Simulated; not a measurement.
# 3 layers of SnSe2, started at antiparallel, no shift (SnSe2 octahedral (1T); facing Se atop Se, which symmetry holds and which is mostly a maximum against sliding)

Levels used, each named beside its values: PBE+D3(BJ) (plane waves to 420 eV, PAW); PBE+D3(BJ) with spin-orbit coupling (plane waves to 420 eV, PAW). Geometries and values that name no level are of the first. Values not marked SOC have no spin–orbit coupling. Its k-point mesh 9×9×1, Fermi–Dirac width 0.01 eV. A dipole correction is on.

- gap between facing atomic planes = 3.72, 3.72 Å
- step of the vacuum level across the stack (top less bottom) = 0.00 eV
- PBE gap over the mesh and listed points off it = 0.56 eV, indirect (lowest direct gap 0.90 eV)
- valence and conduction edges under the vacuum level of the lower face = 5.94 and 5.38 eV
- PBE+SOC gap at the same geometry = 0.52 eV

```
CELL_PARAMETERS angstrom
      3.82388     0.00000     0.00000
     -1.91194     3.31158     0.00000
      0.00000     0.00000    33.74000
ATOMIC_POSITIONS crystal
  Se 0.66667 0.33333 0.24727
  Sn 0.00000 0.00000 0.29473
  Se 0.33333 0.66667 0.34217
  Se 0.33333 0.66667 0.45254
  Sn 0.00000 0.00000 0.50000
  Se 0.66667 0.33333 0.54746
  Se 0.66667 0.33333 0.65783
  Sn 0.00000 0.00000 0.70527
  Se 0.33333 0.66667 0.75273
```
